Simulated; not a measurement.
## TiSi (Pnma): band-structure transport figures

Here is the system:

```
TiSi
1.0
    6.45616     0.00000     0.00000
    0.00000     3.61832     0.00000
    0.00000     0.00000     4.96578
Ti Si
4 4
Direct
  0.67600   0.25000   0.37097
  0.32400   0.75000   0.62903
  0.82400   0.75000   0.87097
  0.17600   0.25000   0.12903
  0.54404   0.25000   0.85353
  0.45596   0.75000   0.14647
  0.95596   0.75000   0.35353
  0.04404   0.25000   0.64647
```

Computed with r2SCAN, rigid bands (plane waves, PAW, scalar-relativistic). Condition of this run: functional r2SCAN on the same cell. Geometry: cell and atoms relaxed with PBEsol.

```
Property                                                            Value
------------------------------------  -----------------------------------
density of states at the Fermi level    1.83 states/(eV·cell), both spins
bare Sommerfeld coefficient                     0.54 mJ/(mol of atoms·K²)
Drude plasma energy                          2.5 (x), 2.6 (y), 2.5 (z) eV
root-mean-square Fermi velocity                                 3.9e5 m/s
resistivity times τ                   80 (x), 75 (y), 78 (z) ×10⁻²² Ω·m·s
```

A metal at this level (no band gap); rigid bands, thermally averaged at 300 K, both spins. Spin-orbit coupling is left out. τ is one relaxation time for all states. The k-mesh is 8×12×10, too coarse to resolve the small differences between the axes; the transport values are rough.

Computed structure, not matched to a measured one here, so possibly hypothetical: TiSi (Pnma).
